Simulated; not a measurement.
# ScF3, response to strain

Start from ScF₃ in the ReO3 type structure (space group Pm-3m, No. 221; a = 4.020 Å). Axes: x, y, z lie along the cube axes.

Strains are applied to the cell and any free atomic positions relax; under biaxial strain the out-of-plane vector relaxes too.

Computed with an electronic-structure code, PBEsol, PAW, cutoff 420 eV, without spin-orbit coupling.

Notes on the quantities. energy relative to the base: free energy F.

| variant | gap character | space group | energy relative to the base | band gap | volume per atom |
|---|---|---|---|---|---|
| base | – | Pm-3m (No. 221) | 0 meV/atom | 6.26 eV | 16.25 Å³ |
| biaxial strain −0.24 %, plane normal [110], relaxed out of plane | indirect, T → Γ | Cmmm (No. 65) | 0.0 meV/atom | 6.27 eV | 16.20 Å³ |
| uniaxial strain ε_xx = −5.17 % | indirect, A → Γ | P4/mmm (No. 123) | +41 meV/atom | 6.35 eV | 15.41 Å³ |
| uniaxial strain ε_yy = +5.93 % | indirect, A → Γ | P4/mmm (No. 123) | +37 meV/atom | 5.77 eV | 17.21 Å³ |
| tensor shear ε_yz = −1.49 % | indirect, T → Γ | Cmmm (No. 65) | +0.8 meV/atom | 6.25 eV | 16.24 Å³ |

Whether these cells are dynamically stable was not tested. The base started in R32 and relaxed to Pm-3m at this level. All final runs are without spin polarisation. k-point labels follow each cell's own Brillouin zone.
